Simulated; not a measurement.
Results of PBEsol (plane waves, PAW) for Cs₂PtC₂ (P-3m1, No. 164, 5 atoms in the cell; start mp-505825).

Run with plane-wave cutoff 500 eV, 12×12×8 k mesh (along the axes of the cell as run), Fermi–Dirac smearing 0.05 eV, scalar-relativistic PAW data made under PBE.

Cell (relaxed at this level):

```cif
data_C2Cs2Pt
_chemical_formula_sum 'Cs2 Pt1 C2'
_space_group_name_H-M_alt 'P 1'
_space_group_IT_number 1
_cell_length_a 5.58563
_cell_length_b 5.58563
_cell_length_c 5.20304
_cell_angle_alpha 90.000
_cell_angle_beta 90.000
_cell_angle_gamma 120.000
loop_
_space_group_symop_operation_xyz
  'x, y, z'
loop_
_atom_site_label
_atom_site_type_symbol
_atom_site_fract_x
_atom_site_fract_y
_atom_site_fract_z
_atom_site_occupancy
Cs1 Cs 0.33333 0.66667 0.27058 1
Cs2 Cs 0.66667 0.33333 0.72942 1
Pt1 Pt 0.00000 0.00000 0.00000 1
C1 C 0.00000 0.00000 0.37767 1
C2 C 0.00000 0.00000 0.62233 1
```

### Question
Predict the band gap.

### Answer

- band gap: 1.15 eV (on the SCF k mesh)

Note: the relaxation could not lower the start's symmetry, so the cell can be a saddle point above a distorted one.

Spin–orbit coupling is not included; with these elements it can move the gap by several tenths of an eV or more.

Cost on a shared machine: very roughly 3 core-minutes.

A start named mp-… is a Materials Project structure, which need not be a measured phase.
